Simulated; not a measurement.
Start of a relaxation of zinc blende HgS, (110) cell, strained to AlAs (HgS held in this type, which need not be the stable form; held in plane at the lattice of AlAs):

```xyz
4
Lattice="4.0512 0.0000 0.0000 0.0000 5.7272 0.0000 0.0000 0.0000 4.3878" Properties=species:S:1:pos:R:3 pbc="T T T"
Hg     0.0000     0.0000     0.0000
S      2.0256     1.4318     0.0000
Hg     2.0256     2.8636     2.1939
S      0.0000     4.2954     2.1939
```

Level of theory: PBE (plane waves to 420 eV, PAW). No spin–orbit coupling. Its k-point mesh 8×6×7, Fermi–Dirac width 0.01 eV.

Held fixed: cell quantities a, b, angles; free forces relaxed under 0.01 eV/Å.

Task: What does it relax into, and how much energy is released?

Result: The energy falls by 0.055 eV, and the end has space group Imm2, which the start had and the run cannot lower.

```xyz
4
Lattice="4.0512 0.0000 0.0000 0.0000 5.7272 0.0000 0.0000 0.0000 4.4208" Properties=species:S:1:pos:R:3 pbc="T T T"
Hg     0.0000    -0.0729     0.0000
S      2.0256     1.5047     0.0000
Hg     2.0256     2.7907     2.2104
S      0.0000     4.3683     2.2104
```
